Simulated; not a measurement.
Phonon-limited resistivity of Au (Fm-3m) against temperature in μΩ·cm, the program with PBEsol, DFPT electron-phonon coupling, linearised Boltzmann equation, harmonic crystal at a fixed cell.

```tsv
T	ρ
50 K	0.249
77 K	0.510
100 K	0.723
150 K	?
200 K	?
250 K	2.01
273 K	2.20
300 K	2.43
350 K	2.84
400 K	3.25
500 K	?
600 K	4.90
800 K	6.53
```

Problem. Some entries are withheld; supply them.

Solution. 
- 150 K, ρ: 1.16
- 200 K, ρ: 1.59
- 500 K, ρ: 4.07

A metal at this level (no band gap). Only scattering by harmonic phonons is included (no impurities, grain boundaries, electron-electron scattering or thermal expansion). Spin-orbit coupling is left out, which matters with elements this heavy. Halving the electron mesh (28x28x28) moves the resistivity by up to 2 %. Smearing 0.20 eV; phonons on a 6x6x6 q mesh, which this run doesn't test and which matters most at low temperature.
